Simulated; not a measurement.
Take SrO in the rock salt structure (space group Fm-3m, No. 225; a = 5.1950 Å) as the base. Axes: x, y, z lie along the cube axes.

Computed with plane-wave PAW DFT at the PBE level (unnamed code 420 eV), no spin-orbit coupling.

Free-standing slabs (2 atom(s) a layer) normal to the z axis with 15 Å of vacuum; in-plane cell held at bulk.

One change was made to it. Results:

```json
[
 {"quantity": "shortest interatomic distance", "base": "2.598 Å", "after": "2.515 Å"},
 {"quantity": "gap character", "base": "–", "after": "direct at Γ"},
 {"quantity": "band gap", "base": "3.33 eV", "after": "2.36 eV"}
]
```

Task: Which change produced these results?
A. 3 layers
B. 6 layers
C. 7 layers
D. 2 layers
E. 1 layer

Result: A, 3 layers. For comparison, the band gap in the other runs: 2 layers gives 2.14 eV; 1 layer gives 1.74 eV; 6 layers gives 2.48 eV; 7 layers gives 2.50 eV.

Gaps are Kohn–Sham eigenvalue differences; semilocal functionals usually give less than the measured gap. No phonon test of stability was made. k-point labels follow each cell's own Brillouin zone.
